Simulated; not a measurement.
# LiAlO2 (R-3m, No. 166; structure not from a measured cell)

These are PBE (plane waves, PAW) values and carry that method's errors.

Run with plane-wave cutoff 500 eV, 16×16×16 k mesh, Fermi–Dirac smearing 0.05 eV, scalar-relativistic PAW data made under PBE.

Cell: relaxed at this level.

| Quantity | Result |
|---|---|
| equilibrium volume per atom | 8.27 Å³/atom |
| equilibrium lattice constant a | 2.826 Å |
| lattice parameter c | 14.351 Å |
| band gap | 6.17 eV (on the SCF k mesh) |

Note: the relaxation could not lower the start's symmetry, so the cell can be a saddle point above a distorted one.

The computed numbers hold no vibrational or temperature effects.

The result took about 50 core-seconds (a rough figure).
